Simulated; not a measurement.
BaTiO3/PbTiO3 cubic perovskite (001) superlattice Ba5Pb3Ti8O24 on BaTiO3, with like interfaces (BaTiO3 and PbTiO3 held in this type, which need not be the stable form; untilted and non-polar, as the cell's symmetry holds it, where a distortion can lie lower), space group P4/mmm.

The geometry comes from a PBE relaxation.

```yaml
crystal:
  lattice:
    - [4.01929, 0.00000, 0.00000]
    - [0.00000, 4.01929, 0.00000]
    - [0.00000, 0.00000, 31.86330]
  atoms:
    - { symbol: Ba, position: [0.00000, 0.00000, 0.00050] }
    - { symbol: O, position: [0.50000, 0.50000, 0.00060] }
    - { symbol: Ti, position: [0.50000, 0.50000, 0.06357] }
    - { symbol: O, position: [0.50000, 0.00000, 0.06356] }
    - { symbol: O, position: [0.00000, 0.50000, 0.06356] }
    - { symbol: Ba, position: [0.00000, 0.00000, 0.12667] }
    - { symbol: O, position: [0.50000, 0.50000, 0.12667] }
    - { symbol: Ti, position: [0.50000, 0.50000, 0.18972] }
    - { symbol: O, position: [0.50000, 0.00000, 0.18972] }
    - { symbol: O, position: [0.00000, 0.50000, 0.18972] }
    - { symbol: Ba, position: [0.00000, 0.00000, 0.25279] }
    - { symbol: O, position: [0.50000, 0.50000, 0.25279] }
    - { symbol: Ti, position: [0.50000, 0.50000, 0.31586] }
    - { symbol: O, position: [0.50000, 0.00000, 0.31586] }
    - { symbol: O, position: [0.00000, 0.50000, 0.31586] }
    - { symbol: Ba, position: [0.00000, 0.00000, 0.37891] }
    - { symbol: O, position: [0.50000, 0.50000, 0.37891] }
    - { symbol: Ti, position: [0.50000, 0.50000, 0.44201] }
    - { symbol: O, position: [0.50000, 0.00000, 0.44202] }
    - { symbol: O, position: [0.00000, 0.50000, 0.44202] }
    - { symbol: Ba, position: [0.00000, 0.00000, 0.50508] }
    - { symbol: O, position: [0.50000, 0.50000, 0.50499] }
    - { symbol: Ti, position: [0.50000, 0.50000, 0.56824] }
    - { symbol: O, position: [0.50000, 0.00000, 0.56822] }
    - { symbol: O, position: [0.00000, 0.50000, 0.56822] }
    - { symbol: Pb, position: [0.00000, 0.00000, 0.62958] }
    - { symbol: O, position: [0.50000, 0.50000, 0.62955] }
    - { symbol: Ti, position: [0.50000, 0.50000, 0.69127] }
    - { symbol: O, position: [0.50000, 0.00000, 0.69127] }
    - { symbol: O, position: [0.00000, 0.50000, 0.69127] }
    - { symbol: Pb, position: [0.00000, 0.00000, 0.75279] }
    - { symbol: O, position: [0.50000, 0.50000, 0.75279] }
    - { symbol: Ti, position: [0.50000, 0.50000, 0.81431] }
    - { symbol: O, position: [0.50000, 0.00000, 0.81432] }
    - { symbol: O, position: [0.00000, 0.50000, 0.81432] }
    - { symbol: Pb, position: [0.00000, 0.00000, 0.87600] }
    - { symbol: O, position: [0.50000, 0.50000, 0.87603] }
    - { symbol: Ti, position: [0.50000, 0.50000, 0.93734] }
    - { symbol: O, position: [0.50000, 0.00000, 0.93737] }
    - { symbol: O, position: [0.00000, 0.50000, 0.93737] }
```

The numbers are results of HSE06 with spin-orbit coupling (plane waves to 420 eV, PAW), not measurements. The runs are not spin-polarised. Its k-point mesh 4×4×1, Fermi–Dirac width 0.01 eV. HSE06 ran on meshes of its own (4×4×1); its edges and gaps are taken over the mesh and over extra points off it, mostly where PBE has its edges.

Problem. List the levels next to the gap at (0.000, 0.000, 0.500) of this cell's own (folded) zone, from the top of the valence band (the table ends after a fixed count of bands, which can cut a degenerate set).

Solution. 
```
band  E − E_v (eV)
----  ------------
v8          -0.601
v7          -0.601
v6          -0.526
v5          -0.526
v4          -0.466
v3          -0.466
v2          -0.023
v1          -0.023
c1           2.801
c2           2.801
c3           2.826
c4           2.826
c5           2.862
c6           2.862
c7           2.886
c8           2.886
```
